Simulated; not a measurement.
**Be2C: response to strain**

The reference is Be$_{2}$C (space group Fm-3m, No. 225).

```
Be2C
1.0
    0.00000     2.16425     2.16425
    2.16425     0.00000     2.16425
    2.16425     2.16425     0.00000
Be C
2 1
Direct
  0.25000   0.25000   0.25000
  0.75000   0.75000   0.75000
  0.00000   0.00000   0.00000
```

Cartesian axes are those of the cell as printed.

Strains are applied to the cell and any free atomic positions relax; under biaxial strain the out-of-plane vector relaxes too.

Calculations: PBE, spin-orbit coupling left out.

```json
[
 {"biaxial strain, plane normal [111], relaxed out of plane (%)": "0", "out-of-plane strain (%)": "0.00"},
 {"biaxial strain, plane normal [111], relaxed out of plane (%)": "0.42", "out-of-plane strain (%)": "-0.12"},
 {"biaxial strain, plane normal [111], relaxed out of plane (%)": "0.83", "out-of-plane strain (%)": "-0.23"},
 {"biaxial strain, plane normal [111], relaxed out of plane (%)": "1.25", "out-of-plane strain (%)": "-0.34"},
 {"biaxial strain, plane normal [111], relaxed out of plane (%)": "1.67", "out-of-plane strain (%)": "-0.45"},
 {"biaxial strain, plane normal [111], relaxed out of plane (%)": "2.08", "out-of-plane strain (%)": "?"},
 {"biaxial strain, plane normal [111], relaxed out of plane (%)": "2.5", "out-of-plane strain (%)": "-0.66"}
]
```

Problem. Fit ε⊥ = −νε + γε² (strains in %) to the rows shown and predict the withheld row.

Solution. Least squares on the printed values gives ν = 0.28 (the biaxial Poisson response) and γ = 0.007 (largest residual 0.00 %); this predicts -0.56 %, and the run gives -0.55 %, in agreement.

Whether these cells are dynamically stable was not tested.
